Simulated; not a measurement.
## Energy of hypothetical rutile-type SnSe2 (space group No. 136) less that of 1T (CdI2-type) SnSe2, by level of theory

No measured value is used here.

```json
[
 {"level (code)": "PBE", "value (meV/atom)": "…"},
 {"level (code)": "PBEsol", "value (meV/atom)": "207"},
 {"level (code)": "PBE-D3(BJ)", "value (meV/atom)": "218"}
]
```

What belongs in the gaps?


- PBE, value (meV/atom): 201

Each level is taken at its own relaxed cell. The program's density-functional and Hartree–Fock values are scalar-relativistic unless marked +SOC, with PAW data made under PBE.
